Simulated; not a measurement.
**What biaxial strain −1.67 %, plane normal [111], relaxed out of plane does to BAs**

The reference is BAs in the zinc blende structure (space group F-43m, No. 216; a = 4.809 Å). Axes: x, y, z lie along the cube axes.

It is then changed as follows: compressive biaxial strain of 1.67 % in the plane normal to [111], as in epitaxy on a mismatched substrate; the out-of-plane cell vector and the atoms relax.

Calculations: Kohn–Sham DFT with the PBE functional, run with PAW and 420 eV plane waves, scalar-relativistic without spin-orbit coupling. k-mesh 12×12×12 (Γ-centred); smearing 0.05 eV (Fermi–Dirac).

| quantity | base | changed | shift |
|---|---|---|---|
| volume per atom | 13.90 Å³ | 13.49 Å³ | -0.41 Å³ |
| space group | F-43m (No. 216) | R3m (No. 160) | – |
| shortest interatomic distance | 2.082 Å | 2.056 Å | -0.026 Å |
| energy relative to the base (free energy F) | 0 meV/atom | +8.9 meV/atom | +8.9 meV/atom |
| pressure (mean of the normal stresses, compression positive) | 0.00 GPa | 4.23 GPa | +4.23 GPa |
| band gap | 1.21 eV | 1.10 eV | -0.11 eV |
| gap character | – | indirect, Γ → F–Γ (18 % along) | – |
| smallest direct gap | 3.26 eV | 2.98 eV | -0.28 eV |
| valence-band top at Γ (three highest levels, from the VBM) | 0.00, 0.00, 0.00 eV | 0.00, 0.00, -0.18 eV | – |
| valley order (the lowest conduction-band minima on the path, energy above the VBM, named in the base's zone) | a point along ⟨100⟩, about 1.1 Å⁻¹ from Γ 1.21 eV; L along ⟨111⟩ 2.57 eV | a point along [100], about 1.1 Å⁻¹ from Γ 1.10 eV; L along [1-11] 2.59 eV | – |
| out-of-plane strain | – | +0.37 % | – |
| ratio −ε⊥/ε∥ | – | 0.22 | – |

Final structure (turned so that z lies along the plane normal):

```xyz
2
Lattice="3.3439 0.0000 0.0000 1.6719 2.8959 0.0000 1.6719 -0.9653 2.7870" Properties=species:S:1:pos:R:3 pbc="T T T"
B      0.0000     0.0000     0.0052
As     3.3439     0.0000     2.0850
```

Cost of the whole job for the changed cell (relaxation, final SCF and bands): around 27 core-seconds (rough).

Stability against distortions was not tested. k-point labels follow each cell's own Brillouin zone.
